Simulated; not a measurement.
Given:

End structure of OH on the 1x1 (10-10) surface of wurtzite ZnO (cut with top plane O + Zn), one in a 2x1 cell, started at the site 'hollow O-O-Zn-Zn-Zn':

```
CELL_PARAMETERS angstrom
      6.55898     0.00000     0.00000
      0.00000     5.29379     0.00000
      0.00000     0.00000    28.50000
ATOMIC_POSITIONS crystal
  O  0.25000 0.37743 0.33452
  O  0.75000 0.37743 0.33452
  Zn 0.25000 0.03125 0.34633
  Zn 0.75000 0.03125 0.34633
  O  0.00000 0.87215 0.36753
  O  0.50000 0.87215 0.36753
  Zn 0.00000 0.49479 0.36289
  Zn 0.50000 0.49479 0.36289
  O  0.00000 0.37176 0.43285
  O  0.50000 0.37176 0.43285
  Zn 0.00000 0.99599 0.43628
  Zn 0.50000 0.99599 0.43628
  O  0.25000 0.87015 0.46746
  O  0.75000 0.87015 0.46746
  Zn 0.25000 0.49048 0.46515
  Zn 0.75000 0.49048 0.46515
  O  0.25912 0.37134 0.53223
  O  0.74149 0.37136 0.53224
  Zn 0.25391 0.99339 0.53458
  Zn 0.74662 0.99342 0.53457
  O  0.00025 0.86606 0.56324
  O  0.50028 0.87135 0.56731
  Zn 0.00035 0.49172 0.56141
  Zn 0.50030 0.49215 0.57044
  O  0.00040 0.35085 0.62428
  O  0.50028 0.37107 0.63937
  Zn 0.00026 0.98313 0.63222
  Zn 0.50038 0.98869 0.63705
  O  0.24774 0.85929 0.65933
  O  0.75292 0.85927 0.65938
  Zn 0.22657 0.49501 0.66509
  Zn 0.77416 0.49495 0.66502
  O  0.00016 0.45573 0.71376
  H  0.99998 0.59861 0.73521
```

Slab: 34 atoms, 9.4 Å thick at the start under the adsorbate (thin: gaps and levels are the slab's own); k 3x4x1, smearing 0.01 eV, dipole-corrected; single point; no symmetry held, on the structure that PBE left; spin-polarised, ending with about 0.9 μB a cell, a value that depends on the mesh; orders that need a larger cell were not tried, no spin-orbit, no U, no dispersion correction. The slab shows no gap on its mesh. The program's check for a lower electronic state was not made. At the end it is bonded to 2 Zn. In PBE it is, or lies within 0.03 eV of, the lowest of the starts that converged; the order may differ at this level.

A negative adsorption energy means that the adsorbate is more stable on the surface than in its reference.

Question: Estimate the work function of the top face that r2SCAN, at the PBE geometry and the start's symmetry run with an electronic-structure code returns for this input.

Answer: 6.15 eV

Question: Estimate the change of the step from the bottom to the top vacuum level, against the clean slab that r2SCAN, at the PBE geometry and the start's symmetry returns for this input.

Answer: 0.17 eV

Question: What adsorption energy against H2O(g) − ½ H2(g) at the same level does r2SCAN, at the PBE geometry and the start's symmetry give?

Answer: 1.35 eV
